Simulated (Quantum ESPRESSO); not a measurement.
Quantum ESPRESSO run on AlGaN₂ (P3m1, 4 atoms in the cell): relaxation of the atoms.

Level of theory: LDA (PW92), PseudoDojo standard norm-conserving (LDA) pseudopotentials (plane waves; Quantum ESPRESSO 7.5).

Input as run:

```fortran
&CONTROL
    calculation = 'relax',
    prefix = 'run',
    outdir = './out',
    pseudo_dir = './',
    forc_conv_thr = 3.9e-05,
/
&SYSTEM
    ibrav = 4,
    celldm(1) = 5.91399966,
    celldm(3) = 1.6204884943,
    nat = 4,
    ntyp = 3,
    ecutwfc = 85,
    occupations = 'fixed',
    nbnd = 21,
/
&ELECTRONS
    conv_thr = 1.0e-11,
/
&IONS
/
ATOMIC_SPECIES
Al    26.9815  Al.upf
Ga    69.7230  Ga.upf
N     14.0070  N.upf
ATOMIC_POSITIONS {crystal}
Al    0.00000000    0.00000000    1.02883800
Ga    0.66666667    0.33333333    0.49717000
N     0.66666667    0.33333333    0.11180000
N     0.00000000    0.00000000    0.62816000
K_POINTS {automatic}
7 7 3  0 0 0
```

The program printed (abridged):

```
     Self-consistent Calculation

     iteration #  1     ecut=    85.00 Ry     beta= 0.70

     total energy              =    -198.71142483 Ry
     estimated scf accuracy    <       1.13167554 Ry

     iteration #  2     ecut=    85.00 Ry     beta= 0.70

     total energy              =    -199.02408412 Ry
     estimated scf accuracy    <       1.03206804 Ry

     iteration #  3     ecut=    85.00 Ry     beta= 0.70

     total energy              =    -199.21483141 Ry
     estimated scf accuracy    <       0.01141278 Ry

   [... 7 blocks of this kind left out ...]

     iteration # 11     ecut=    85.00 Ry     beta= 0.70

     total energy              =    -199.21980974 Ry
     estimated scf accuracy    <          2.6E-11 Ry

     iteration # 12     ecut=    85.00 Ry     beta= 0.70
     End of self-consistent calculation

     highest occupied, lowest unoccupied level (ev):     9.1895   11.9576

!    total energy              =    -199.21980974 Ry
     estimated scf accuracy    <          7.3E-12 Ry

     convergence has been achieved in  12 iterations

     Forces acting on atoms (cartesian axes, Ry/au):

     atom    1 type  1   force =     0.00000000    0.00000000   -0.09387221
     atom    2 type  2   force =     0.00000000    0.00000000    0.04708637
     atom    3 type  3   force =     0.00000000    0.00000000    0.03112453
     atom    4 type  3   force =     0.00000000   -0.00000000    0.01566131

     Total force =     0.110649     Total SCF correction =     0.000001

     BFGS Geometry Optimization
     Energy error            =      1.2E-02 Ry
     Gradient error          =      9.4E-02 Ry/Bohr

   [... lines left out ...]
     highest occupied, lowest unoccupied level (ev):     8.8917   11.9332
!    total energy              =    -199.23445752 Ry
     Total force =     0.000022     Total SCF correction =     0.000000
     bfgs converged in   6 scf cycles and   5 bfgs steps
     Final energy             =    -199.2344575248 Ry
   [... lines left out ...]

     File ./out/run.bfgs deleted, as requested
Begin final coordinates

ATOMIC_POSITIONS (crystal)
Al               0.0000000000        0.0000000000        1.0067626298
Ga               0.6666666700        0.3333333300        0.5046376268
N                0.6666666700        0.3333333300        0.1200871744
N                0.0000000000        0.0000000000        0.6344805690
End final coordinates

   JOB DONE.
```

The run converged. 

Summary of the result:
| Item | Result |
|---|---|
| Free energy E − TS | -2710.7229 eV |
| Top of the valence band (on the code's own zero) | 8.89 eV |
| Gap on the k-point mesh | 3.04 eV |
| Relaxation steps | 5 |

The starting cell comes from a database of computed structures (which also holds hypothetical and non-ambient phases and stackings), without a prior relaxation at this level. Its lattice was rescaled by up to half a per cent. For this run, on top of that: one atom moved by 0.15 angstrom. The relaxation keeps the symmetry of its start, so its end need not be a minimum.

Cost on one core of a shared machine: roughly 2 min.
